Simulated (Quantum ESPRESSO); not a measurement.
Quick settings and what they miss: a (001) slab of Pd (cut from a parent of space group no. 225; 4 atoms in the cell)

Self-consistent single point.

```yaml
crystal:
  lattice:
    - [2.76109, 0.00000, 0.00000]
    - [-2.76109, 2.76109, 0.00000]
    - [0.00000, 0.00000, 19.87600]
  atoms:
    - { symbol: Pd, position: [0.00000, 0.00000, 0.45073] }
    - { symbol: Pd, position: [0.00000, 0.50000, 0.35218] }
    - { symbol: Pd, position: [0.00000, 0.00000, 0.64782] }
    - { symbol: Pd, position: [0.00000, 0.50000, 0.54927] }
```

Computed with PBE, GBRV 1.5 ultrasoft (PBE) pseudopotentials (plane waves; Quantum ESPRESSO).

Base settings: ecutwfc = 40 Ry; ecutrho = 320 Ry; occupations = smearing; smearing = gaussian; degauss = 0.0073499 Ry; mixing_mode = local-TF; potentials = {Pd: pd_pbe_v1.4.uspp.F.UPF}; K_POINTS = automatic 17 17 1 0 0 0; conv_thr = 1e-10 Ry; mixing_beta = 0.3.

Tight run (finer mesh or higher cutoff; not a proven limit): ecutwfc: 40 Ry → 56 Ry; ecutrho: 320 Ry → 448 Ry; conv_thr: 1e-10 Ry → 7.3e-11 Ry; K_POINTS: automatic 17 17 1 0 0 0 → automatic 23 23 1 0 0 0. It gave Fermi level (on the code's own zero) 4.18 eV; pressure averaged over the cell with its vacuum -0.27 GPa; largest force (vector length) 0.088 eV/Å.

Quick runs, as changes from the base:
- A: the base itself
- B: ecutwfc: 40 Ry → 24 Ry; ecutrho: 320 Ry → 192 Ry; smearing: gaussian → methfessel-paxton; degauss: 0.0073499 Ry → 0.019992 Ry; K_POINTS: automatic 17 17 1 0 0 0 → automatic 1 1 1 0 0 0
- C: ecutwfc: 40 Ry → 28 Ry; ecutrho: 320 Ry → 224 Ry; smearing: gaussian → fermi-dirac; degauss: 0.0073499 Ry → 0.036749 Ry; K_POINTS: automatic 17 17 1 0 0 0 → automatic 8 8 1 0 0 0
- D: ecutwfc: 40 Ry → 24 Ry; ecutrho: 320 Ry → 192 Ry; smearing: gaussian → fermi-dirac; degauss: 0.0073499 Ry → 0.036749 Ry; K_POINTS: automatic 17 17 1 0 0 0 → automatic 3 3 1 0 0 0
- E: ecutwfc: 40 Ry → 20 Ry; ecutrho: 320 Ry → 160 Ry; conv_thr: 1e-10 Ry → 7.3e-06 Ry; K_POINTS: automatic 17 17 1 0 0 0 → automatic 4 4 1 0 0 0
- F: K_POINTS: automatic 17 17 1 0 0 0 → automatic 4 4 1 0 0 0

Energies are extrapolated to zero smearing width, which holds to low order in the width alone (under cold and Methfessel-Paxton smearing the free energy itself is taken).

The count of work is k-points × plane waves × bands × iterations; it is no time. 

The starting cell comes from a database of computed structures (which also holds hypothetical and non-ambient phases and stackings), without a prior relaxation at this level. The slab is cut from that crystal, and its faces are unrelaxed. Its lattice was rescaled in the plane by a random factor within 2.5 % of one. Spin polarisation is off.

```csv
run,energy less tight (meV/atom),largest miss in a force vector (eV/Å),count of work / tight
A,10.5,0.007,0.35
B,2507.7,0.841,0.0047
C,802.5,0.217,0.068
D,4298.1,0.469,0.011
E,15368.5,0.209,0.013
F,-75.8,0.145,0.052
```

Among the runs at the tight run's level, the energy misses run from 10.5 to 15368.5 meV/atom.
